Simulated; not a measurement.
Base system: VBiO$_{4}$ (space group I4_1/a, No. 88; a = 5.121 Å, c = 11.623 Å).

All numbers come from an electronic-structure code, r2SCAN, PAW, cutoff 500 eV, spin-orbit coupling left out, earlier PAW set.

For the base:

* **Band gap**: 2.48 eV

One thing is altered: the cell is scaled by 1.0148 in all directions; the atoms relax in the strained cell.

Task: Estimate the effect on the band gap.

Result: The band gap goes up by 0.13 eV (2.48 eV → 2.61 eV).

Spin-orbit coupling, missing from the scalar runs, can matter with Bi. Stability against distortions was not tested. All final runs are without spin polarisation, which suits closed-shell V⁵⁺ (d⁰) and Bi³⁺.
